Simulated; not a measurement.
Start from InP in the zinc blende structure (space group F-43m, No. 216; a = 5.960 Å). Axes: x, y, z lie along the cube axes.

(Cell as relaxed with PBE.)

Levels (PAW, earlier PAW set): PBE (420 eV, scalar-relativistic without spin-orbit coupling); PBEsol (420 eV, without spin-orbit coupling).

Each level relaxes its own structure.

| base | PBE | PBEsol |
|---|---|---|
| volume per atom | 26.46 Å³ | 25.40 Å³ |
| lattice parameter a | 5.960 Å | 5.879 Å |
| band gap | 0.44 eV | 0.57 eV |

Now apply this change: the cell is stretched by 3.12 % along z with no lateral relaxation, atoms relaxed at fixed cell.

```tsv
quantity	PBE	PBEsol
stress (xx, yy, zz, yz, xz, xy; compression positive)	(-1.26, -1.26, -2.61, 0.00, 0.00, 0.00) GPa	(-1.46, -1.46, -2.85, 0.00, 0.00, 0.00) GPa
band gap	0.22 eV	0.35 eV
energy relative to the base (free energy F)	+6.8 meV/atom	+7.1 meV/atom
```

PBE's band gap lies 0.13 eV below PBEsol's. Neither level is exact; PBEsol is the comparison here, not a measurement.

The cells carry an imposed strain or load. Whether these cells are dynamically stable was not tested. A zero or small gap of InP under uniaxial strain ε_zz = +3.12 % can be the functional's error rather than a property of the material.
